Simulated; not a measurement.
## A computed series for BaTiO3: response to strain

Consider BaTiO3 in the cubic perovskite structure (space group Pm-3m, No. 221).

```
BaTiO3
1.0
    4.01924     0.00000     0.00000
    0.00000     4.01924     0.00000
    0.00000     0.00000     4.01924
Ba Ti O
1 1 3
Direct
  0.00000   0.00000   0.00000
  0.50000   0.50000   0.50000
  0.50000   0.00000   0.50000
  0.00000   0.50000   0.50000
  0.50000   0.50000   0.00000
```

Cartesian axes are those of the cell as printed.

Strains are applied to the cell and any free atomic positions relax; under biaxial strain the out-of-plane vector relaxes too.

Calculations: Kohn–Sham DFT with the PBE functional, run with PAW and 420 eV plane waves, no SOC.

| biaxial strain, plane normal [111], relaxed out of plane (%) | out-of-plane strain (%) |
|---|---|
| -2.5 | 1.39 |
| -2 | 1.10 |
| -1.5 | 0.81 |
| -1 | 0.53 |
| -0.5 | ? |
| 0 | 0.00 |

**Question.** Fit ε⊥ = −νε + γε² (strains in %) to the rows shown and predict the withheld row.

**Answer.** Least squares on the printed values gives ν = 0.52 (the biaxial Poisson response) and γ = 0.017 (largest residual 0.00 %); this predicts 0.26 %, and the run gives 0.26 %, in agreement.

Whether these cells are dynamically stable was not tested. The final runs are not spin-polarised. Many cubic perovskites are stable only at high temperature; tilts and polar distortions were not tested. This is not the structure that BaTiO3 has at room temperature and ambient pressure.
